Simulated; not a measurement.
**K: response to strain**

Base system: K in the bcc (W type) structure (space group Im-3m, No. 229; a = 5.2881 Å; relaxed with 0.1 eV smearing). Axes: x, y, z lie along the cube axes.

Strains are applied to the cell and any free atomic positions relax.

The values are results of PBE (PAW; 420 eV plane waves; no spin-orbit coupling), not measurements.

Notes on the quantities. pressure: mean of the normal stresses, compression positive; energy relative to the base: free energy F.

```csv
variant,pressure,energy relative to the base,volume per atom
base,0.0 GPa,0 meV/atom,73.94 Å³
uniaxial strain ε_zz = −3.00 %,0.1 GPa,+0.9 meV/atom,71.72 Å³
uniaxial strain ε_zz = −2.50 %,0.1 GPa,+0.6 meV/atom,72.09 Å³
uniaxial strain ε_zz = −2.00 %,0.1 GPa,+0.4 meV/atom,72.46 Å³
uniaxial strain ε_zz = −1.50 %,0.1 GPa,+0.2 meV/atom,72.83 Å³
uniaxial strain ε_zz = +0.50 %,0.0 GPa,0.0 meV/atom,74.31 Å³
uniaxial strain ε_zz = +1.00 %,0.0 GPa,+0.1 meV/atom,74.68 Å³
uniaxial strain ε_zz = +1.50 %,-0.1 GPa,+0.2 meV/atom,75.05 Å³
uniaxial strain ε_zz = +2.50 %,-0.1 GPa,+0.5 meV/atom,75.79 Å³
uniaxial strain ε_zz = +3.00 %,-0.1 GPa,+0.8 meV/atom,76.16 Å³
```

Stability against distortions was not tested.
